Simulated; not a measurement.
MoS2, point defects

Start from a 9-atom supercell of MoS2 in the 3R-MoS2 type structure (space group R3m, No. 160; layered, stacked along the Cartesian z axis) at its relaxed geometry.

```
CELL_PARAMETERS angstrom
      1.58770     0.91666     6.19534
     -4.76309     2.74997     0.00000
      0.00000    -5.49995     0.00000
ATOMIC_POSITIONS crystal
  Mo 0.00001 0.33334 0.66667
  Mo 0.00001 0.66667 0.33334
  Mo 0.00001 0.00000 0.00000
  S  0.25088 0.08363 0.41696
  S  0.25088 0.41696 0.08363
  S  0.25088 0.75029 0.75029
  S  0.74900 0.91633 0.24967
  S  0.74900 0.24967 0.91633
  S  0.74900 0.58300 0.58300
```

One neutral defect a cell, atoms relaxed at fixed cell.

The values are results of r2SCAN+rVV10, PAW, 500 eV (no spin-orbit coupling), earlier PAW set, not measurements.

```tsv
variant	pressure	largest displacement of a host atom from its site in the perfect cell
perfect supercell	0.0 GPa	–
Pd on a S site	-3.6 GPa	0.07 Å
S vacancy	-4.5 GPa	0.06 Å
H interstitial (started 2.07 Å from the nearest host atom)	0.9 GPa	0.06 Å
Ru on a Mo site, symmetric start	0.8 GPa	0.09 Å
Mo on a S site (antisite), symmetric start	-5.0 GPa	0.08 Å
```

The magnetic state is the one reached from the starting moments; the real material's order can differ, and small cells can't hold many antiferromagnetic ones. In so small a cell the defect repeats every few ångströms: this is an ordered compound, not a dilute defect. A case with no gap was solved on a k-mesh chosen for an insulator, which is coarse for it. Defects with a symmetric start kept the site's symmetry and may sit on a saddle; the others started slightly shaken. Starting moments died away, wholly or in part, for Pd on a S site, S vacancy, H interstitial (started 2.07 Å from the nearest host atom) and Ru on a Mo site and more; another magnetic solution may exist.
